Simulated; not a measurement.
**BAs: response to strain**

Take BAs in the zinc blende structure (space group F-43m, No. 216) as the base.

```xyz
2
Lattice="0.0000 2.3839 2.3839 2.3839 0.0000 2.3839 2.3839 2.3839 0.0000" Properties=species:S:1:pos:R:3 pbc="T T T"
B      0.0000     0.0000     0.0000
As     1.1920     1.1920     1.1920
```

Cartesian axes are those of the cell as printed.

Strains are applied to the cell and any free atomic positions relax; under biaxial strain the out-of-plane vector relaxes too.

Computed with plane-wave PAW DFT at the PBEsol level (unnamed code 420 eV), scalar-relativistic without spin-orbit coupling.

Candidates:
(a) biaxial strain +0.42 %, plane normal [111], relaxed out of plane
(b) biaxial strain −2.08 %, plane normal [111], relaxed out of plane
(c) biaxial strain +1.67 %, plane normal [111], relaxed out of plane

Notes on the quantities. energy relative to the base: free energy F.

**Question.** Order them by energy relative to the base, highest first.

**Answer.** (b) biaxial strain −2.08 %, plane normal [111], relaxed out of plane (+14 meV/atom), (c) biaxial strain +1.67 %, plane normal [111], relaxed out of plane (+8.4 meV/atom), (a) biaxial strain +0.42 %, plane normal [111], relaxed out of plane (+0.6 meV/atom)

Whether these cells are dynamically stable was not tested.
